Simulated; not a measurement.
Strongest site found for OH on several surfaces, against H2O(g) − ½ H2(g).

Computed with PBE (plane waves to 420 eV, PAW).

Counted are starts at which the adsorbate stayed whole and on top. Thin slabs; no dispersion, zero-point or thermal terms; negative values mean binding.

| surface, area an adsorbate | bonded to | E_ads (eV) | shortest bond to the host (Å) |
|---|---|---|---|
| monolayer 1H MoS2 basal plane, 79 Å² | S | 2.48 | 1.86 |
| fcc Al (111), 28 Å² | 2 Al | -0.73 | 1.95 |
| fcc Cu (100), 26 Å² | 2 Cu | 0.01 | 1.96 |
| hcp Ti (0001), 30 Å² | 3 Ti | ___ | 2.11 |
| rock-salt MgO (100) (Mg + O on top), 36 Å² | 2 Mg | 1.95 | ___ |
| wurtzite ZnO (10-10) (O + Zn on top), 35 Å² | 2 Zn | 1.38 | 2.04 |
| fcc Ni, ferromagnetic (111), 21 Å² | 3 Ni | -0.04 | ___ |
| wurtzite GaN (10-10) (Ga + N on top), 34 Å² | Ga | 0.44 | ___ |
| bcc Ta (110), 31 Å² | 3 Ta | -1.80 | 2.22 |

Task: Complete the blanks.

Result: 
- hcp Ti (0001), 30 Å², E_ads (eV): -2.52
- rock-salt MgO (100) (Mg + O on top), 36 Å², shortest bond to the host (Å): 2.20
- fcc Ni, ferromagnetic (111), 21 Å², shortest bond to the host (Å): 1.98
- wurtzite GaN (10-10) (Ga + N on top), 34 Å², shortest bond to the host (Å): 1.82
